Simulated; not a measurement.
**Response to strain in GaN**

Base system: GaN in the wurtzite structure (space group P6_3mc, No. 186; a = 3.219 Å, c = 5.244 Å). Axes: x lies along a and z along c of the hexagonal cell.

Strains are applied to the cell and any free atomic positions relax; under biaxial strain the out-of-plane vector relaxes too.

Levels (PAW, earlier PAW set): PBE (420 eV, without spin-orbit coupling); r2SCAN (500 eV, scalar-relativistic without spin-orbit coupling).

The base cell above is that of PBE; each level relaxes its own structures.

Notes on the quantities. pressure: mean of the normal stresses, compression positive.

```tsv
case	pressure, PBE	pressure, r2SCAN
biaxial strain −1.22 %, plane normal [001], relaxed out of plane	3.41 GPa	3.83 GPa
biaxial strain +0.47 %, plane normal [001], relaxed out of plane	-1.23 GPa	-1.38 GPa
biaxial strain +1.53 %, plane normal [001], relaxed out of plane	-3.83 GPa	___
biaxial strain +3.84 %, plane normal [001], relaxed out of plane	-8.71 GPa	___
isotropic strain −1.95 %	11.57 GPa	13.15 GPa
isotropic strain +5.67 %	-19.59 GPa	___
uniaxial strain ε_xx = +1.26 %	-2.09 GPa	___
uniaxial strain ε_yy = +5.01 %	-7.53 GPa	-8.65 GPa
tensor shear ε_xy = +0.58 %	0.00 GPa	0.00 GPa
tensor shear ε_yz = −2.01 %	0.02 GPa	___
tensor shear ε_yz = −0.95 %	0.01 GPa	0.00 GPa
tensor shear ε_yz = −0.86 %	0.01 GPa	___
```

Task: What belongs in the blanks?

Result: 
- biaxial strain +1.53 %, plane normal [001], relaxed out of plane, pressure, r2SCAN: -4.32 GPa
- biaxial strain +3.84 %, plane normal [001], relaxed out of plane, pressure, r2SCAN: -9.86 GPa
- isotropic strain +5.67 %, pressure, r2SCAN: -22.60 GPa
- uniaxial strain ε_xx = +1.26 %, pressure, r2SCAN: -2.40 GPa
- tensor shear ε_yz = −2.01 %, pressure, r2SCAN: 0.02 GPa
- tensor shear ε_yz = −0.86 %, pressure, r2SCAN: 0.00 GPa

The two levels differ by at most about 3.01 GPa. Near ties aside, they put the cases in the same order.

No phonon test of stability was made.
